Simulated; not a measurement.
Response to strain in ZnS

Base system: ZnS in the zinc blende structure (space group F-43m, No. 216; a = 5.443 Å). Axes: x, y, z lie along the cube axes.

Strains are applied to the cell and any free atomic positions relax.

Computed with DFT with PBE, PAW potentials and a 420 eV plane-wave cutoff, without spin-orbit coupling.

Candidates:
(a) uniaxial strain ε_zz = −3.00 %
(b) uniaxial strain ε_zz = +0.50 %
(c) uniaxial strain ε_zz = −1.50 %
(d) uniaxial strain ε_zz = +3.00 %

Before the change:

* **Band gap**: 2.02 eV

Order them by band gap, highest first.

(a) uniaxial strain ε_zz = −3.00 % (2.08 eV), (c) uniaxial strain ε_zz = −1.50 % (2.05 eV), (b) uniaxial strain ε_zz = +0.50 % (1.99 eV), (d) uniaxial strain ε_zz = +3.00 % (1.85 eV)

Whether these cells are dynamically stable was not tested.
